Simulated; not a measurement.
# F on the O site in an ordered model of crystalline InGaZnO4 (ordered Ga and Zn layers)

Computed with PBE, PAW (plane waves to 420 eV). Cell: 189 sites, 3×3×1 repeats of a cell of 21 atoms; final energies on a 2×2×1 Γ-centred mesh. Site at the start: the O(4) site. Energies of charged states are corrected for periodic images (point charge plus alignment at distant sites). Dielectric constants: PBE linear response of the host. Host gap at this level: 1.11 eV. A cell of this size leaves errors of a few tenths of an eV. The semilocal functional narrows the gap, so deep levels can fall outside it. Spin–orbit coupling is left out; it matters little here, as the band edges are mainly O 2p and metal s states. Each state is the lowest found from its start.

Charges with a result: +1, 0, −1. Others weren't obtained, and one of them could lie lower, also by skipping a charge.

```csv
charge,moment (μB),point group,largest move off a lattice site (Å),image correction with alignment (eV)
+1,not spin-polarised,C3v,0.23,0.08
0*,quenched,C3v,0.24,–
−1*,not spin-polarised,–,0.26,–
```

* At this level the carrier isn't localised at the defect: at charge 0 electrons occupy the conduction band; at charge −1 electrons occupy the conduction band. Such a state is shallow or no state of the defect, and this cell gives it no level.

Point groups are those of the whole cell at tolerances of 0.03 and 0.1 Å ("near" where only the looser one holds); none is given for unsettled states.

Starting moments that weren't kept: charge 0 began with 1 μB and ended with 0.0.

Flagged in the runs: a doubtful potential alignment, a host whose relaxation on this sampling wasn't shown to rest.

All states together cost about 4 core-hours (a rough figure).
